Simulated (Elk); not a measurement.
```xyz
2
Lattice="1.7412 -3.0159 0.0000 1.7412 3.0159 0.0000 0.0000 0.0000 5.5222" Properties=species:S:1:pos:R:3 pbc="T T T"
Lu     1.7412     1.0053     1.4306
Lu     1.7412    -1.0053     4.1417
```

Computed with PBE, all-electron FP-LAPW, Elk's shipped species files, APW+lo basis with extra local orbitals (Elk 10.2.4).

The set-up and first iterations of an Elk log for Lu (P-3m1, 2 atoms in the cell):

```
│ Elk code version 10.2.4 │

All units are atomic (Hartree, Bohr, etc.)

│ Ground-state run starting from atomic densities │

Lattice vectors :
   3.290485359      -5.699287823       0.000000000
   3.290485359       5.699287823       0.000000000
   0.000000000       0.000000000       10.43554009

Unit cell volume      :    391.4041981
Brillouin zone volume :   0.6337443866

Muffin-tin inner radius fraction :   0.1000000000E-01

Nuclei treated as point charges

Species :    1 (Lu)
 parameters loaded from : Lu.in
 name : lutetium
 nuclear charge    :   -71.00000000
 electronic charge :    71.00000000
 atomic mass :    318945.3295
 muffin-tin radius :    2.800000000
 number of radial points in muffin-tin :   1399
 atomic positions (lattice), magnetic fields (Cartesian) :
   1 :   0.33333333  0.16666667  0.25452700    0.00000000  0.00000000  0.00000000
   2 :  -0.33333333 -0.16666667 -0.25452700    0.00000000  0.00000000  0.00000000

   [... lines left out ...]
Maximum |G+k| for APW functions       :    2.857142857
Maximum (1/2)|G+k|²                   :    4.081632653
Maximum |G| for potential and density :    18.00000000
 potential will be trimmed for |G| > 2 gkmax
Constant for pseudocharge density :   13
Radial integration step length :    2

G-vector grid sizes :     40    40    60
Number of G-vectors :    38561

Maximum angular momentum used for
 APW functions                      :   10
 outer part of muffin-tin           :    8
 inner part of muffin-tin           :    4

Total nuclear charge    :   -142.0000000
Total core charge       :    92.00000000
Total valence charge    :    50.00000000
Total excess charge     :    0.000000000
Total electronic charge :    142.0000000

Effective Wigner radius, rₛ :   0.8697935349

Number of empty states         :    8
Total number of valence states :   33
Total number of core states    :   92

Conduction state local-orbitals added automatically
Total number of local-orbitals :  256

Exchange-correlation functional :     20     0     0
 Perdew-Burke-Ernzerhof, Phys. Rev. Lett. 77, 3865 (1996)
 gradient requirement :    1
 generalised gradient approximation (GGA)

Smearing type :    3
 Fermi-Dirac
Smearing width :   0.3674930000E-02
Effective electronic temperature (K) :    1160.451112

Mixing type :    3
 Broyden mixing, J. Phys. A: Math. Gen. 17, L317 (1984)

Kohn-Sham potential initialised from atomic data
│ Self-consistent loop started │
│ Loop number : 1 │
 total energy                :     -29155.7135191
│ Loop number : 2 │
 total energy                :     -29156.2941301
RMS change in Kohn-Sham potential (target) :   0.1130400925     (  0.3700000000E-15)
Absolute change in total energy (target)   :   0.5806109408     (  0.3700000000E-13)
│ Loop number : 3 │
 total energy                :     -29156.7174744
RMS change in Kohn-Sham potential (target) :   0.1086668795     (  0.3700000000E-15)
Absolute change in total energy (target)   :   0.5684970741     (  0.3700000000E-13)
│ Loop number : 4 │
 total energy                :     -29158.3142171
RMS change in Kohn-Sham potential (target) :   0.7307405777E-01 (  0.3700000000E-15)
Absolute change in total energy (target)   :    1.738866962     (  0.3700000000E-13)
│ Loop number : 5 │
 total energy                :     -29160.5227013
RMS change in Kohn-Sham potential (target) :   0.2842827777E-01 (  0.3700000000E-15)
Absolute change in total energy (target)   :    2.643200944     (  0.3700000000E-13)
│ Loop number : 6 │
 total energy                :     -29161.7795881
RMS change in Kohn-Sham potential (target) :   0.7918501813E-02 (  0.3700000000E-15)
Absolute change in total energy (target)   :    1.917686984     (  0.3700000000E-13)
│ Loop number : 7 │
 total energy                :     -29162.3387929
RMS change in Kohn-Sham potential (target) :   0.5658074341E-03 (  0.3700000000E-15)
   [... lines left out ...]
```

Q: How does the run end?

A: The run ended unconverged after 200 iterations. The targets were set below the rounding noise of double precision for so large a total energy, so they can't be met. The energy itself has settled, and its last changes are only noise. The band gaps that Elk estimates come from the few k-points of the mesh: Lu is a metal. The log goes on:

```
Absolute change in total energy (target)   :   0.2749002306E-06 (  0.3700000000E-13)
│ Loop number : 134 │
 total energy                :     -29162.3594752
   [... lines left out ...]
RMS change in Kohn-Sham potential (target) :   0.4794996915E-08 (  0.3700000000E-15)
Absolute change in total energy (target)   :   0.2065535227E-06 (  0.3700000000E-13)
│ Loop number : 198 │
 total energy                :     -29162.3594752
RMS change in Kohn-Sham potential (target) :   0.5051881305E-08 (  0.3700000000E-15)
Absolute change in total energy (target)   :   0.2727247193E-06 (  0.3700000000E-13)
│ Loop number : 199 │
 total energy                :     -29162.3594755
RMS change in Kohn-Sham potential (target) :   0.4880358086E-08 (  0.3700000000E-15)
Absolute change in total energy (target)   :   0.1955704647E-06 (  0.3700000000E-13)
│ Loop number : 200 │
Reached self-consistent loops maximum

Energies :
 Fermi                       :     0.243954344811
 total energy                :     -29162.3594752

Density of states at Fermi energy :    124.0036670
 (states/Hartree/unit cell)

Estimated indirect band gap :   0.1404609220E-02
 from k-point     11 to k-point      2
Estimated direct band gap   :   0.7159450214E-02
 at k-point     11

Charges :
 core                        :    92.00000000
 valence                     :    50.00000000
 interstitial                :    3.559581175
 muffin-tins (core leakage)
  species :    1 (Lu)
   atom    1                 :    69.22020941     (  0.6333716556E-06)
   atom    2                 :    69.22020941     (  0.6333716556E-06)
 total in muffin-tins        :    138.4404188
 total calculated charge     :    141.9999551
 total charge                :    142.0000000
 error                       :   0.4485433885E-04

│ Self-consistent loop stopped │

Forces :
   [... lines left out ...]
   IBS                       :     0.00000000    0.00000000    0.06177058
   total force               :     0.00000000   -0.00000000   -0.00419752
   total magnitude           :     0.00419752
  atom :    2
   Hellmann-Feynman          :    -0.00000000   -0.00000000    0.06596810
   IBS                       :     0.00000000    0.00000000   -0.06177058
   total force               :    -0.00000000    0.00000000    0.00419752
   total magnitude           :     0.00419752
```

The starting cell has typed, rounded lattice constants, without a prior relaxation at this level. Its lattice was rescaled by up to half a per cent. One atom was moved a little off its site on purpose. Spin-orbit coupling is off. Values depend on the basis (sphere radii, cutoffs, local orbitals), which need not be converged.

The run was DFT, PBE, all-electron FP-LAPW, Elk's shipped species files, APW+lo basis with extra local orbitals. Main settings of its input:

xctype: 20
rgkmax: 8
stype: 3
swidth: 0.00367493 Ha
ngridk: 5 5 3
tforce: true
gmaxvr: 18 1/bohr
lmaxapw: 10
lmaxo: 8
nxlo: 2
lorbcnd: true
lradstp: 2
